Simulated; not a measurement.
Take InAs in the zinc blende structure (space group F-43m, No. 216) as the base.

```yaml
crystal:
  lattice:
    - [0.00000, 3.05455, 3.05455]
    - [3.05455, 0.00000, 3.05455]
    - [3.05455, 3.05455, 0.00000]
  atoms:
    - { symbol: As, position: [0.75000, 0.75000, 0.75000] }
    - { symbol: In, position: [0.00000, 0.00000, 0.00000] }
```

Cartesian axes are those of the cell as printed.

The values are results of r2SCAN (plane waves to 500 eV, PAW, spin-orbit coupling left out), not measurements.

Base values:

Shortest interatomic distance: 2.645 Å

Perturbation: uniaxial stress, 5 GPa compression along x; all other stress components relax to zero.

Problem. How does this affect the strain response, energy relative to the base and shortest interatomic distance?

Solution. The strain response (xx, yy, zz) amounts to (−15.79, +6.44, +6.44) %; the energy increases by 91 meV/atom; the shortest interatomic distance decreases by 0.011 Å to 2.634 Å.

Stability under load was not tested beyond the relaxation. The strain is large and lowers the symmetry to tetragonal (I-4m2), but every atom keeps its four equally distant neighbours: the result is a strongly distorted zinc blende structure.

The program is a first-principles code.
